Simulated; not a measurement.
Functionals compared on the clean (111) surface of rock-salt TiN (cut with top plane Ti), in the program (plane waves, PAW). The structure was relaxed with PBE; the other rows are single points on it. Cutoff 420 eV (500 eV for r2SCAN).

Host crystal: rock-salt TiN, a metal or without a clear band gap (PBE).

Model: 28-atom slab in a 2x2 surface cell, 7.2 Å thick at the start (thin: gaps and levels are the slab's own), 5x5x1 mesh, Fermi-Dirac 0.1 eV, dipole correction, 12 atoms held, the rest relaxed; start symmetry kept, larger cells not searched; no spin, no spin-orbit, no U. These notes are the PBE run's.

| functional | work function of the top face (eV) | rough cost of the single point |
|---|---|---|
| PBE | 4.64 | – |
| RPBE | ? | around 60 core-seconds (rough) |
| r2SCAN | 4.79 | around 100 core-seconds (rough) |

Q: What belongs in the gaps?

A: 
- RPBE, work function of the top face (eV): 4.53

The program is a first-principles code.
